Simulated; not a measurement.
**A computed series for HfO2: response to strain**

Consider HfO₂ (space group P4_2/nmc, No. 137; a = 3.605 Å, c = 5.265 Å). Axes: x, y, z lie along a, b, c of the conventional cell.

Strains are applied to the cell and any free atomic positions relax; under stress the whole cell relaxes.

All numbers come from PBE, scalar-relativistic without spin-orbit coupling, earlier PAW set.

Notes on the quantities. energy relative to the base: free energy F.

```tsv
case	smallest direct gap	energy relative to the base	band gap
base	4.73 eV	0 meV/atom	4.67 eV
uniaxial strain ε_yy = −3.20 %	…	+14 meV/atom	4.60 eV
uniaxial strain ε_yy = +0.61 %	4.72 eV	…	4.65 eV
uniaxial stress, 8 GPa tension along z	4.78 eV	+12 meV/atom	4.74 eV
```

Task: Complete the table.

Result: 
- uniaxial strain ε_yy = −3.20 %, smallest direct gap: 4.66 eV
- uniaxial strain ε_yy = +0.61 %, energy relative to the base: +0.5 meV/atom

With Hf present, leaving out spin-orbit coupling can change the band edges. Beyond what the load breaks, stability against distortions was not tested. This is not the structure that HfO2 has at room temperature and ambient pressure.
